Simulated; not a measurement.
Consider the following.

End structure of monolayer 1H MoTe2 under +2 % biaxial strain:

```yaml
crystal:
  lattice:
    - [3.62623, 0.00000, 0.00000]
    - [-1.81311, 3.14041, 0.00000]
    - [0.00000, 0.00000, 23.00000]
  atoms:
    - { symbol: Mo, position: [0.33333, 0.66667, 0.50000] }
    - { symbol: Te, position: [0.66667, 0.33333, 0.57749] }
    - { symbol: Te, position: [0.66667, 0.33333, 0.42251] }
```

Model: 3-atom slab, 12x12x1 mesh, Fermi-Dirac 0.025 eV, dipole correction, all atoms relaxed; symmetry of the start imposed; no spin, no spin-orbit, no U.

**Question.** Estimate the gap of the slab on its k-mesh that PBE returns for this input.

**Answer.** 0.93 eV

**Question.** Estimate the highest filled level below the top vacuum level that PBE returns for this input.

**Answer.** 4.96 eV
